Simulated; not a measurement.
Consider the following.

```
CELL_PARAMETERS angstrom
      3.98510     0.00000     0.00000
      0.00000     3.86714     0.00000
      0.00000     0.00000     4.20426
ATOMIC_POSITIONS crystal
  Ti 0.50000 0.50000 0.45827
  Ba 0.00000 0.00000 0.94036
  O  0.50000 0.50000 0.89044
  O  0.50000 0.00000 0.40289
  O  0.00000 0.50000 0.41403
```

No spin polarisation.

The values are results of PBE (plane waves to 420 eV, PAW, no SOC), earlier PAW set, not measurements. Settings: 8×8×8 k-points, 0.05 eV Fermi–Dirac smearing.

Problem. What smallest direct gap does the calculation give?

Solution. 2.44 eV.

Problem. What space group does the calculation give?

Solution. Pmm2 (No. 25).

The cells carry an imposed strain or load. No phonon test of stability was made. The final runs are not spin-polarised. The cell was made from BaTiO3 (space group P4mm, No. 99) by this change: uniaxial strain ε_yy = −2.96 %.

The program is a first-principles code.
